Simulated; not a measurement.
A15 Cr3Si was calculated with r²SCAN-D4 (PAW).

From the output:

```
Crystal: 8 atoms, lattice volume = 85.661 Å³
Basis set: ecut = 560 eV, 2553 PW (Γ), exchange–correlation on 108×108×108 points (27 copies of the dense FFT grid, shifted against one another)
Bands: 56, of which v1, the nominal top of the filled ones, is band 46 counted from 1 (45 counted from 0)
Symmetry: 48 space group operations
Space group: Pm-3n (ITA 223), of the structure as read, at distance tolerance 4.4e-5 Å
k-points: 84 of 1728
Functional: x = r2scan, c = r2scan; τ floored in thin density (d = 2e-4 eV/Å³)
SCF iter   1: F=—  HF=-21576.902943 eV  |F-HF|=—  |Δ(HF+E_count)|=         —  Δρ=1.59e-2  dr2=1.39e-1  dr2_τ=9.28e-2
SCF iter   2: F=—  HF=-21576.904581 eV  |F-HF|=—  |Δ(HF+E_count)|=   1.64e-3  Δρ=5.59e-3  dr2=1.74e-2  dr2_τ=2.31e-3
  ...
SCF iter   7: F=—  HF=-21576.905576 eV  |F-HF|=—  |Δ(HF+E_count)|=   1.30e-5  Δρ=1.10e-5  dr2=7.74e-8  dr2_τ=3.17e-9
SCF iter   8: F=-21576.905576 eV  HF=-21576.905576 eV  |F-HF|=6.55e-11  |Δ(HF+E_count)|=   1.60e-9  Δρ=1.19e-6  dr2=7.83e-10  dr2_τ=7.55e-11
SCF 1 converged in 8 iterations: F = -21576.905576 eV  dr2 = 7.83e-10
SCF converged after 8 iterations
Free energy (F): -21576.905576 eV
Internal energy: -21576.865748 eV  (E = F + TS)
E sigma→0 (E₀):  -21576.885662 eV
Fermi energy:    19.570098 eV
--- Forces (eV/Å), atoms counted from 1 ---
  atom   1  Cr    -0.00000000     0.00000000     0.00000000
  atom   2  Cr     0.00000000    -0.00000000    -0.00000000
  atom   3  Cr    -0.00000000     0.00000000    -0.00000000
  atom   4  Cr    -0.00000000    -0.00000000     0.00000000
  atom   5  Cr     0.00000000    -0.00000000    -0.00000000
  atom   6  Cr     0.00000000    -0.00000000     0.00000000
  atom   7  Si    -0.00000000     0.00000000     0.00000000
  atom   8  Si    -0.00000000     0.00000000     0.00000000
--- Stress (GPa, compression-positive) ---
       12.113802      -0.000000       0.000000
       -0.000000      12.113802       0.000000
        0.000000      -0.000000      12.113802
  P = ⅓ Tr σ = 12.1138 GPa (121.138 kbar)
```

### Question
Write an input file that could have produced this run (the log leaves some choices open).

### Answer
One answer among several that fit: 
Input:
```yaml
crystal:
  lattice:
    - [4.4081926626, 0.0, 0.0]
    - [0.0, 4.4081926626, 0.0]
    - [0.0, 0.0, 4.4081926626]
  atoms:
    - { symbol: Cr, position: [0.25, 0.0, 0.5] }
    - { symbol: Cr, position: [0.5, 0.25, 0.0] }
    - { symbol: Cr, position: [0.5, 0.75, 0.0] }
    - { symbol: Cr, position: [0.75, 0.0, 0.5] }
    - { symbol: Cr, position: [0.0, 0.5, 0.75] }
    - { symbol: Cr, position: [0.0, 0.5, 0.25] }
    - { symbol: Si, position: [0.5, 0.5, 0.5] }
    - { symbol: Si, position: [0.0, 0.0, 0.0] }
basis:
  ecutwfc: 560
  ecutrho_ratio: 4
  xc_grid: 3
kpoints:
  mp_grid: { grid: [12, 12, 12] }
hamiltonian:
  xc: r2scan
  dispersion: d4
  pseudopotentials: { kind: paw }
scf:
  occupations: { method: fermi_dirac, width: 0.05 }
  convergence: { dr2_threshold: 0.0000000008 }
output:
  forces: true
  stress: true
  eigenvalues: true
```

The cell is one volume of an energy–volume scan, off the minimum.

The PAW data were made under PBE.

It cost very roughly 70 core-seconds of CPU time.
